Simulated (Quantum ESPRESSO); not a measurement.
A series of runs on Sc (P-1, 2 atoms in the cell)

```xyz
2
Lattice="3.2912 0.0000 0.0000 -1.6456 2.8503 0.0000 0.0000 0.0000 5.3326" Properties=species:S:1:pos:R:3 pbc="T T T"
Sc     0.0330     1.8749     1.2823
Sc     1.6127     0.9754     4.0502
```
Moments meant for the start (each program seeds them in its own way; μB, in the order of the atoms Sc Sc): 1.0 1.0.

Base run A: LDA (PZ), GBRV 1.5 ultrasoft (LDA) pseudopotentials run with Quantum ESPRESSO, self-consistent single point.

Its settings: ecutwfc = 50 Ry; ecutrho = 400 Ry; occupations = smearing; smearing = fermi-dirac; degauss = 0.0073499 Ry; nspin = 2; potentials = {Sc: sc_lda_v1.uspp.F.UPF}; K_POINTS = automatic 6 6 4 0 0 0; conv_thr = 1e-10 Ry; mixing_beta = 0.3.

The starting cell comes from a database of computed structures (which also holds hypothetical and non-ambient phases and stackings), without a prior relaxation at this level. Its atoms were displaced at random from the sites of space group no. 194. The starting moments vanished: the run ended non-magnetic. In the base run, with a pressure of about -5 GPa the cell is away from its equilibrium volume at this level.

ΔF is the free energy per atom less that of run A. All runs share the 6 6 4 k-mesh, which is coarse for a metal, and no denser one was tried: the small shifts in force and stress, and the distance of the tetrahedron run from the narrow smearings, may come largely from the mesh. 

Runs:
- B: smearing: fermi-dirac → gaussian; degauss: 0.0073499 Ry → 0.0036749 Ry
- C: smearing: fermi-dirac → gaussian; degauss: 0.0073499 Ry → 0.0147 Ry
- D: degauss: 0.0073499 Ry → 0.0147 Ry
- E: smearing: fermi-dirac → methfessel-paxton; degauss: 0.0073499 Ry → 0.0036749 Ry
- F: smearing: fermi-dirac → methfessel-paxton; degauss: 0.0073499 Ry → 0.02205 Ry
- G: smearing: fermi-dirac → marzari-vanderbilt
- H: smearing: fermi-dirac → marzari-vanderbilt; degauss: 0.0073499 Ry → 0.0147 Ry
- I: occupations: smearing → tetrahedra_opt; smearing: fermi-dirac → default; degauss: 0.0073499 Ry → default

```json
[
 {"run": "A", "ΔF (meV/atom)": "0.00", "pressure (GPa)": "-5.09", "largest force (eV/Å)": "0.282"},
 {"run": "B", "ΔF (meV/atom)": "30.7", "pressure (GPa)": "-5.22", "largest force (eV/Å)": "0.300"},
 {"run": "C", "ΔF (meV/atom)": "12.5", "pressure (GPa)": "-5.16", "largest force (eV/Å)": "0.287"},
 {"run": "D", "ΔF (meV/atom)": "-89.2", "pressure (GPa)": "-4.61", "largest force (eV/Å)": "0.260"},
 {"run": "E", "ΔF (meV/atom)": "32.0", "pressure (GPa)": "-5.19", "largest force (eV/Å)": "0.307"},
 {"run": "F", "ΔF (meV/atom)": "31.8", "pressure (GPa)": "-5.27", "largest force (eV/Å)": "0.295"},
 {"run": "G", "ΔF (meV/atom)": "31.1", "pressure (GPa)": "-5.29", "largest force (eV/Å)": "0.291"},
 {"run": "H", "ΔF (meV/atom)": "31.9", "pressure (GPa)": "-5.39", "largest force (eV/Å)": "0.306"},
 {"run": "I", "ΔF (meV/atom)": "48.0", "pressure (GPa)": "-5.13", "largest force (eV/Å)": "0.280"}
]
```

Run E against A: The free energy goes up by 32.0 meV/atom, the pressure stays near -5.19 GPa while the zz stress (positive for compression) goes from -6.59 to -7.17 GPa and the largest force goes from 0.282 to 0.307 eV/Å.

Run F against A: The free energy goes up by 31.8 meV/atom, the pressure goes from -5.09 to -5.27 GPa and the largest force goes from 0.282 to 0.295 eV/Å.

Run G against A: The free energy rises by 31.1 meV/atom, the pressure goes from -5.09 to -5.29 GPa and the largest force goes from 0.282 to 0.291 eV/Å.
